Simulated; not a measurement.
A 107-atom cell of Al vacancy + Cu on the Al site in fcc Al, charge 0, off equilibrium (a step of a relaxation). Level of theory: PBE, PAW (plane waves to 420 eV). 4×4×4 shifted k-points, no spin polarisation. The relaxation began from host sites. No random moves were made, so the site's symmetry is held.

```
107
Lattice="12.126 0.000 0.000 0.000 12.126 0.000 0.000 0.000 12.126" Properties=species:S:1:pos:R:3 pbc="T T T"
Cu     0.000     2.021     2.021
Al     2.021     0.000     2.021
Al     2.021     2.021     0.000
Al     0.000     0.000     4.042
Al     0.000     2.021     6.063
Al     2.021     0.000     6.063
Al     2.021     2.021     4.042
Al     0.000     0.000     8.084
Al     0.000     2.021    10.105
Al     2.021     0.000    10.105
Al     2.021     2.021     8.084
Al     0.000     4.042     0.000
Al     0.000     6.063     2.021
Al     2.021     4.042     2.021
Al     2.021     6.063     0.000
Al     0.000     4.042     4.042
Al     0.000     6.063     6.063
Al     2.021     4.042     6.063
Al     2.021     6.063     4.042
Al     0.000     4.042     8.084
Al     0.000     6.063    10.105
Al     2.021     4.042    10.105
Al     2.021     6.063     8.084
Al     0.000     8.084     0.000
Al     0.000    10.105     2.021
Al     2.021     8.084     2.021
Al     2.021    10.105     0.000
Al     0.000     8.084     4.042
Al     0.000    10.105     6.063
Al     2.021     8.084     6.063
Al     2.021    10.105     4.042
Al     0.000     8.084     8.084
Al     0.000    10.105    10.105
Al     2.021     8.084    10.105
Al     2.021    10.105     8.084
Al     4.042     0.000     0.000
Al     4.042     2.021     2.021
Al     6.063     0.000     2.021
Al     6.063     2.021     0.000
Al     4.042     0.000     4.042
Al     4.042     2.021     6.063
Al     6.063     0.000     6.063
Al     6.063     2.021     4.042
Al     4.042     0.000     8.084
Al     4.042     2.021    10.105
Al     6.063     0.000    10.105
Al     6.063     2.021     8.084
Al     4.042     4.042     0.000
Al     4.042     6.063     2.021
Al     6.063     4.042     2.021
Al     6.063     6.063     0.000
Al     4.042     4.042     4.042
Al     4.042     6.063     6.063
Al     6.063     4.042     6.063
Al     6.063     6.063     4.042
Al     4.042     4.042     8.084
Al     4.042     6.063    10.105
Al     6.063     4.042    10.105
Al     6.063     6.063     8.084
Al     4.042     8.084     0.000
Al     4.042    10.105     2.021
Al     6.063     8.084     2.021
Al     6.063    10.105     0.000
Al     4.042     8.084     4.042
Al     4.042    10.105     6.063
Al     6.063     8.084     6.063
Al     6.063    10.105     4.042
Al     4.042     8.084     8.084
Al     4.042    10.105    10.105
Al     6.063     8.084    10.105
Al     6.063    10.105     8.084
Al     8.084     0.000     0.000
Al     8.084     2.021     2.021
Al    10.105     0.000     2.021
Al    10.105     2.021     0.000
Al     8.084     0.000     4.042
Al     8.084     2.021     6.063
Al    10.105     0.000     6.063
Al    10.105     2.021     4.042
Al     8.084     0.000     8.084
Al     8.084     2.021    10.105
Al    10.105     0.000    10.105
Al    10.105     2.021     8.084
Al     8.084     4.042     0.000
Al     8.084     6.063     2.021
Al    10.105     4.042     2.021
Al    10.105     6.063     0.000
Al     8.084     4.042     4.042
Al     8.084     6.063     6.063
Al    10.105     4.042     6.063
Al    10.105     6.063     4.042
Al     8.084     4.042     8.084
Al     8.084     6.063    10.105
Al    10.105     4.042    10.105
Al    10.105     6.063     8.084
Al     8.084     8.084     0.000
Al     8.084    10.105     2.021
Al    10.105     8.084     2.021
Al    10.105    10.105     0.000
Al     8.084     8.084     4.042
Al     8.084    10.105     6.063
Al    10.105     8.084     6.063
Al    10.105    10.105     4.042
Al     8.084     8.084     8.084
Al     8.084    10.105    10.105
Al    10.105     8.084    10.105
Al    10.105    10.105     8.084
```

Problem. Which atoms (counted from 1) feel the largest forces, and how much energy is released by the end of this relaxation?

Solution. 
| atom | Fx | Fy | Fz | size (eV/Å) |
|---|---|---|---|---|
| Al2 | -0.35 | 0.16 | -0.16 | 0.42 |
| Al74 | 0.35 | 0.16 | -0.16 | 0.42 |
| Al75 | 0.35 | -0.16 | 0.16 | 0.42 |
| Al3 | -0.35 | -0.16 | 0.16 | 0.42 |
| Al4 | 0.00 | 0.18 | -0.23 | 0.29 |
| Al12 | 0.00 | -0.23 | 0.18 | 0.29 |
Relaxation lowers the energy by 0.22 eV.
